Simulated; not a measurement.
K2Sn2O3, element substitutions

Take K$_{2}$Sn$_{2}$O$_{3}$ (space group R-3m, No. 166) as the base.

```xyz
7
Lattice="3.0108 1.7383 4.6962 -3.0108 1.7383 4.6962 0.0000 -3.4765 4.6962" Properties=species:S:1:pos:R:3 pbc="T T T"
K      0.0000     0.0000     7.0444
K      0.0000     0.0000     0.0000
Sn     0.0000     0.0000     3.4226
Sn     0.0000     0.0000    10.6661
O     -1.5054     0.8691     2.3481
O      0.0000    -1.7383     2.3481
O      1.5054     0.8691     2.3481
```

Each row replaces one element on all its sites; cell and atoms are relaxed.

The values are results of PBEsol, no SOC, not measurements.

```json
[
 {"case": "base", "density": "4.09 g/cm³", "shortest interatomic distance": "3.862 bohr", "c/a ratio": "2.340"},
 {"case": "Sn → Al", "density": "___", "shortest interatomic distance": "___", "c/a ratio": "___"},
 {"case": "Sn → Sb", "density": "4.65 g/cm³", "shortest interatomic distance": "3.891 bohr", "c/a ratio": "2.368"},
 {"case": "O → F", "density": "4.48 g/cm³", "shortest interatomic distance": "4.454 bohr", "c/a ratio": "2.547"}
]
```

Problem. What belongs in the blanks?

Solution. 
- Sn → Al, density: 2.14 g/cm³
- Sn → Al, shortest interatomic distance: 3.308 bohr
- Sn → Al, c/a ratio: 2.632

No phonon test of stability was made. As relaxed here, K2Al2O3, K2Sb2O3 and K2Sn2F3 are hypothetical phases, not in the database extracts checked. All final runs are without spin polarisation. An odd electron count without spin: K2Sn2F3.
